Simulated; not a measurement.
## Defect calculation: Mg on the Ga site + 1 H in metastable zinc-blende GaN

These are PBE, PAW (plane waves to 420 eV) values and carry that method's errors. The supercell holds 64 host sites (2×2×2 repeats of the unit cell), with a 2×2×2 shifted k-point sampling for the final energies. Sites at the start: the Ga site; H antibonding at the dopant. In both charge states H left that site and ended bonded to a nitrogen neighbour of Mg (N–H 1.04 Å, Mg–H 1.84 Å). Finite-size correction: monopole term and site-potential alignment. Dielectric constants: PBE linear response of the host. Host gap at this level: 1.54 eV. A cell of this size leaves errors of a few tenths of an eV. The semilocal functional narrows the gap, so deep levels can fall outside it. Spin–orbit coupling is left out. Each state is the lowest found from its start.

```csv
charge,moment (μB),largest move off a lattice site (Å),image correction with alignment (eV)
+1*,1.0,0.30,–
0,not spin-polarised,0.30,0.00
```

* At this level the carrier isn't localised at the defect: at charge +1 holes occupy the valence band. Such a state is shallow or no state of the defect, and this cell gives it no level.

Not the lowest form: the same atoms on another site or from another start ended lower, by 0.21 eV at charge 0. The values above are those of this configuration alone.

Flagged in the runs: a strain field that reaches the edge of the cell.
